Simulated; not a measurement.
Bader charge (e) of the atoms of the slab's upper half, from the top down, for a constructed model of the (111) surface of fcc Pt, a pseudomorphic layer of Zr in the other hollow (bottom of the slab: a bare face, its two planes held).

Method: PBE (plane waves to 420 eV, PAW).

Set-up: 7 atoms, 14.3 Å thick at the start; mesh 15x15x1; 0.1 eV smearing; dipole correction on; 2 atoms held, the rest relaxed; held to the start's symmetry, so lower structures may exist; no spin, no spin-orbit, no U. In PBE it is, or lies within 0.01 eV a 1x1 cell of, the lowest of the 2 structures of its composition computed so far; larger cells were not tried.

### Question
The atoms and their depths (Å) are Zr7 0.00, Pt6 2.36, Pt5 4.74, Pt4 7.05. Give the Bader charge (e) of each.

### Answer
Zr7 0.46, Pt6 -0.43, Pt5 -0.04, Pt4 0.00.
